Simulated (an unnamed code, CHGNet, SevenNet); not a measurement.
How the lattice parameter a of PbI2 (R-3m, No. 166) moves with the method

No measured value is used here.

| level (code) | value (Å) |
|---|---|
| CHGNet-r²SCAN | 4.615 |
| SevenNet-0 | 4.677 |
| SevenNet-l3i5 | 4.679 |
| PBEsol (unnamed code) | ___ |
| r²SCAN (unnamed code) | 4.630 |

### Question
Fill in the missing entries.

### Answer

- PBEsol (unnamed code), value (Å): 4.542

Density-functional levels without +SOC have no spin–orbit coupling. PBEsol, r²SCAN: the cell comes from a level without a dispersion term, which matters for the spacing of layers, chains or molecules. r²SCAN: for a layered or molecular solid the relaxed cell lies over 5 % above the published volume, where the minimum can be shallow. Cutoffs differ between the levels. The unnamed code's density-functional and Hartree–Fock values are scalar-relativistic unless marked +SOC, with PAW data made under PBE.

Machine-learned potentials (CHGNet-r²SCAN, SevenNet-0, SevenNet-l3i5) are trained on DFT data: a solid inside that data is no test of them.
